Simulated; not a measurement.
**(Zr,Si)O2: Zr₁₅O₃₂Si**

A 48-atom cell of (Zr,Si)O2 started in the monoclinic (baddeleyite) structure, site fractions Zr 0.938, Si 0.062, short-range order -0.07 among the nearest mixed sites of the first mixed sublattice (0 is random, a negative value favours unlike neighbours), space group P1 at the end.

All values below come from PBE (plane waves to 420 eV, PAW). Scalar-relativistic, without spin–orbit coupling; PBE gaps are too small against experiment. Its k-point mesh 2×2×4, Fermi–Dirac width 0.01 eV.

volume per atom: 11.93 Å³
O–Zr bonds (within 1.22 times the sum of covalent radii): 2.182 Å on average, from 2.003 to 2.819 (105)
O–Si bonds (within 1.22 times the sum of covalent radii): 1.786 Å on average, from 1.712 to 1.840 (5)
check of the structure type: not passed: over a tenth of the atoms count other neighbours than the ideal type within 1.2 times their shortest bond (scaled by covalent radii), so no mixing enthalpy is given
PBE gap over the mesh and listed points off it: 3.78 eV

```yaml
crystal:
  lattice:
    - [10.20789, -0.05642, -1.74536]
    - [-0.07007, 10.38986, -0.07303]
    - [-0.00787, -0.03753, 5.40124]
  atoms:
    - { symbol: Si, position: [0.10996, 0.22358, 0.70002] }
    - { symbol: Zr, position: [0.13943, 0.72886, 0.71165] }
    - { symbol: Zr, position: [0.63717, 0.22609, 0.71091] }
    - { symbol: Zr, position: [0.63425, 0.72830, 0.70738] }
    - { symbol: Zr, position: [0.36572, 0.27000, 0.27609] }
    - { symbol: Zr, position: [0.36354, 0.77200, 0.29209] }
    - { symbol: Zr, position: [0.86161, 0.27458, 0.28898] }
    - { symbol: Zr, position: [0.86223, 0.77515, 0.28612] }
    - { symbol: Zr, position: [0.35416, 0.46901, 0.76429] }
    - { symbol: Zr, position: [0.35724, 0.98215, 0.80837] }
    - { symbol: Zr, position: [0.86146, 0.47847, 0.78370] }
    - { symbol: Zr, position: [0.86897, 0.98357, 0.79029] }
    - { symbol: Zr, position: [0.13950, 0.02784, 0.24508] }
    - { symbol: Zr, position: [0.13308, 0.52655, 0.20408] }
    - { symbol: Zr, position: [0.64019, 0.02002, 0.21090] }
    - { symbol: Zr, position: [0.63421, 0.52192, 0.19793] }
    - { symbol: O, position: [0.04486, 0.11147, 0.87476] }
    - { symbol: O, position: [0.02711, 0.59339, 0.84838] }
    - { symbol: O, position: [0.52847, 0.09405, 0.86316] }
    - { symbol: O, position: [0.52746, 0.58837, 0.84791] }
    - { symbol: O, position: [0.46360, 0.40387, 0.11577] }
    - { symbol: O, position: [0.47689, 0.90105, 0.13797] }
    - { symbol: O, position: [0.96587, 0.41276, 0.14122] }
    - { symbol: O, position: [0.97095, 0.91714, 0.14159] }
    - { symbol: O, position: [0.47237, 0.34139, 0.62553] }
    - { symbol: O, position: [0.46988, 0.84407, 0.64042] }
    - { symbol: O, position: [0.97790, 0.33610, 0.65310] }
    - { symbol: O, position: [0.97497, 0.84924, 0.63950] }
    - { symbol: O, position: [0.03210, 0.16839, 0.39265] }
    - { symbol: O, position: [0.03026, 0.66467, 0.35072] }
    - { symbol: O, position: [0.53666, 0.15745, 0.36124] }
    - { symbol: O, position: [0.52811, 0.65604, 0.35298] }
    - { symbol: O, position: [0.21568, 0.33127, 0.90123] }
    - { symbol: O, position: [0.22671, 0.86383, 0.98493] }
    - { symbol: O, position: [0.72380, 0.37333, 0.96784] }
    - { symbol: O, position: [0.73103, 0.87410, 0.96866] }
    - { symbol: O, position: [0.29671, 0.09865, 0.11437] }
    - { symbol: O, position: [0.27307, 0.61600, 0.01879] }
    - { symbol: O, position: [0.77703, 0.12900, 0.02915] }
    - { symbol: O, position: [0.77220, 0.62871, 0.02138] }
    - { symbol: O, position: [0.24556, 0.13340, 0.60335] }
    - { symbol: O, position: [0.27181, 0.62645, 0.52394] }
    - { symbol: O, position: [0.77847, 0.12384, 0.53188] }
    - { symbol: O, position: [0.77346, 0.62414, 0.52050] }
    - { symbol: O, position: [0.23507, 0.38749, 0.42245] }
    - { symbol: O, position: [0.22963, 0.88316, 0.48452] }
    - { symbol: O, position: [0.73022, 0.37950, 0.46926] }
    - { symbol: O, position: [0.72938, 0.87960, 0.47296] }
```
